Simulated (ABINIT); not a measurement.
Worked example: self-consistent single point of FePt (P4mm, 2 atoms in the cell) in ABINIT.

Method: PBE, PAW (JTH v2.0 PBE PAW) (plane waves; ABINIT 10.0.3).

```
FePt
1.0
    2.73360     0.00000     0.00000
    0.00000     2.73360     0.00000
    0.00000     0.00000     3.72855
Fe Pt
1 1
Direct
  0.00000   0.00000   0.01341
  0.50000   0.50000   0.50000
```
Moments meant for the start (each program seeds them in its own way; μB, in the order of the atoms Fe Pt): 3.0 0.0.

Reference input (self-consistent single point, DFT, PBE, plane waves, PAW (JTH v2.0 PBE PAW)): pseudos = [Fe.GGA_PBE-JTH.xml, Pt.GGA_PBE-JTH.xml]; ecut = 816 eV; pawecutdg = 1633 eV; pawxcdev = 0; nsppol = 2; occopt = 7; tsmear = 0.1 eV; ngkpt = 6 6 4; nshiftk = 1; shiftk = 0 0 0; potentials = JTH v2.0 PBE PAW; nband = 21. This run's input differs from it in these lines:

```diff
@@ -30,3 +30,4 @@
 nstep 60
-tolvrs 1.0e-11
+tolwfr 1.0e-16
+nbdbuf 2
 prtwf 0
```

Output (repeated stretches shortened):

```
--- !BeginCycle
solver: {iscf: 17, nstep: 60, nline: 4, wfoptalg: 10, }
tolerances: {tolwfr: 1.00E-16, }
...

     iter   Etot(hartree)     deltaE(h) residm    nres2    magn
 ETOT  1  -149.33981926227    -1.49E+02 1.72E+01 4.15E+02 1.125
 ETOT  2  -153.59065794521    -4.25E+00 7.26E-02 1.58E+03 0.217
 ETOT  3  -151.48359266098     2.11E+00 3.09E-01 2.12E+01 2.323
 ETOT  4  -151.49746474320    -1.39E-02 3.32E-02 8.89E+01 1.868
 ETOT  5  -151.46772107826     2.97E-02 1.63E-02 4.85E+00 2.908
   [... 51 lines left out ...]
 ETOT 57  -151.48100940767     8.53E-14 3.82E-14 1.44E-22 3.303
 ETOT 58  -151.48100940767     8.53E-14 1.82E-14 1.16E-22 3.303
 ETOT 59  -151.48100940767    -1.42E-13 1.51E-14 1.25E-22 3.303
 ETOT 60  -151.48100940767    -1.99E-13 7.87E-15 1.44E-22 3.303

 Cartesian components of stress tensor (hartree/bohr^3)
  sigma(1 1)=  1.18119156E-05  sigma(3 2)=  0.00000000E+00
  sigma(2 2)=  1.18119156E-05  sigma(3 1)=  0.00000000E+00
  sigma(3 3)= -1.14621788E-04  sigma(2 1)=  0.00000000E+00
 scprqt:  WARNING -
  nstep=   60 was not enough SCF cycles to converge;
  maximum residual=  7.869E-15 exceeds tolwfr=  1.000E-16

 Integrated electronic and magnetization densities in atomic spheres:
 Radius=ratsph(iatom), smearing ratsm=  0.0000. Diff(up-dn)=approximate z local magnetic moment.
 Atom    Radius    up_density   dn_density  Total(up+dn)  Diff(up-dn)
   [... lines left out ...]
 Total magnetization (from the atomic spheres):             3.322601
 Total magnetization (exact up - dn):                       3.302684
 Fermi (or HOMO) energy (hartree) =   0.32613   Average Vxc (hartree)=  -0.45166
   [... lines left out ...]

 Eigenvalues (hartree) for nkpt=  30  k points, SPIN DOWN:
 prteigrs : prtvol=0 or 1, do not print more k-points.

--- !EnergyTerms
kinetic             :  1.99849712969894E+01
hartree             :  3.17676468234600E+01
xc                  : -6.27752957778942E+00
Ewald energy        : -1.10208472578122E+02
psp_core            :  8.70801448113394E+00
local_psp           : -8.68716617824730E+01
   [... PAW on-site (spherical) term left out ...]
internal            : -1.51480523568163E+02
'-kT*entropy'       : -4.85839500882750E-04
total_energy        : -1.51481009407664E+02
total_energy_eV     : -4.12200789449222E+03
...

-Cartesian components of stress tensor (GPa)         [Pressure=  8.9242E-01 GPa]
- sigma(1 1)=  3.47518495E-01  sigma(3 2)=  0.00000000E+00
- sigma(2 2)=  3.47518495E-01  sigma(3 1)=  0.00000000E+00
- sigma(3 3)= -3.37228886E+00  sigma(2 1)=  0.00000000E+00

 Calculation completed.
```

The run ended unconverged after 60 iterations: the wavefunction residual was still above tolwfr, though the total energy and the magnetization had long settled.

The starting cell has typed, rounded lattice constants, without a prior relaxation at this level. Its lattice was rescaled by up to half a per cent. One atom was moved a little off its site on purpose.

Cost on one core of a shared machine: roughly 3 min.
